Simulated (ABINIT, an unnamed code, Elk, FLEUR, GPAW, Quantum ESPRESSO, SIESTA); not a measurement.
# Code comparison for AlN (F-43m, 2 atoms in the cell)

Self-consistent single point.

```
AlN
1.0
    0.00000     2.19000     2.19000
    2.19000     0.00000     2.19000
    2.19000     2.19000     0.00000
Al N
1 1
Direct
  0.00000   0.00000   0.00000
  0.25000   0.25000   0.25000
```

Shared settings, as the unnamed code writes them: kpoints.mp_grid.grid = 5 5 5; scf.occupations.method = fermi_dirac; scf.occupations.width = 0.01 eV. Potentials and cutoffs stand in the table.

| code | model | gap on the mesh (eV) | cutoff |
|---|---|---|---|
| ABINIT | PBE, PAW (JTH v2.0 PBE PAW) | 3.866 | 707 eV |
| FLEUR | PBE, all-electron FLAPW (FLEUR), scalar-relativistic valence | 3.901 | Kmax 4.5 1/bohr |
| Quantum ESPRESSO | PBE, PseudoDojo standard norm-conserving (PBE) pseudopotentials | 3.890 | 85 Ry |
| Elk | PBE, all-electron FP-LAPW, Elk's shipped species files, APW+lo basis with extra local orbitals | 3.887 | rgkmax 8 |
| GPAW | PBE, GPAW PAW datasets PBE (gpaw-data 1.0.1) | 3.875 | 950 eV |
| SIESTA | GGA PBE, numerical atomic orbitals DZP, PseudoDojo PBE standard norm-conserving potentials (rewritten from UPF to PSML) | 3.885 | grid 300 Ry |
| unnamed code | PBE, default PAW files | 3.891 | default |

Gaps are read on the mesh. Another mesh or the band path gives a smaller gap, so these values are not converged in the mesh.

The spread over the programs that give each value: gap on the mesh within 0.035 eV.

SIESTA uses small atom-centred bases, whose incompleteness enters pressures, forces and empty levels differently from a plane-wave cutoff. FLEUR and Elk treat all electrons, but the usual bases taken here (sphere radii, linearisation, local orbitals, empty states) were not tested for convergence, so the values are no reference for the others. In the pressure, SIESTA (by 1.91) lies more than 1 GPa from the median of the plane-wave programs.

On the base mesh (10 10 10) the same programs gave: the unnamed code pressure 2.65 GPa, gap on the mesh 3.321 eV; Quantum ESPRESSO pressure 2.79 GPa, gap on the mesh 3.320 eV; ABINIT pressure 3.57 GPa, gap on the mesh 3.296 eV; GPAW gap on the mesh 3.304 eV; Elk gap on the mesh 3.318 eV; FLEUR gap on the mesh 3.332 eV; SIESTA pressure 4.77 GPa, gap on the mesh 3.296 eV.

The values differ from the base mesh's, so the mesh still matters here: the table compares the programs at equal settings.

The starting cell has typed, rounded lattice constants, without a prior relaxation at this level.

Left out of this page: CP2K (on another mesh).

Keys are those of the unnamed code.
